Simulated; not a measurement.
Results of r²SCAN+rVV10 (plane waves, PAW) for SiO₂ (within 0.1 Å of C222₁, No. 20, 12 atoms in the cell; start mp-972808; a measured phase of this formula has another space group).

Run with plane-wave cutoff 500 eV, 10×6×10 k mesh (along the axes of the cell as run), Fermi–Dirac smearing 0.05 eV, scalar-relativistic PAW data made under PBE.

Cell (relaxed at this level):

Space group P2₁ (No. 4); a = 4.833 Å, b = 8.076 Å, c = 5.003 Å, α = 90.00°, β = 118.83°, γ = 90.00°

```csv
atom,site,symmetry,x,y,z
Si,2a,1,0.4446,0.4378,0.6730
Si,2a,1,0.2296,0.0639,0.6752
O,2a,1,0.5728,0.4437,0.4294
O,2a,1,0.3500,0.2508,0.6994
O,2a,1,0.1419,0.5575,0.5678
O,2a,1,0.2785,0.0014,0.0016
```

### Question
Give the computed band gap.

### Answer

band gap: 6.28 eV (on the SCF k mesh)

Computed values are for the static lattice.

A start named mp-… is a Materials Project structure, which need not be a measured phase.

The program is an electronic-structure code.
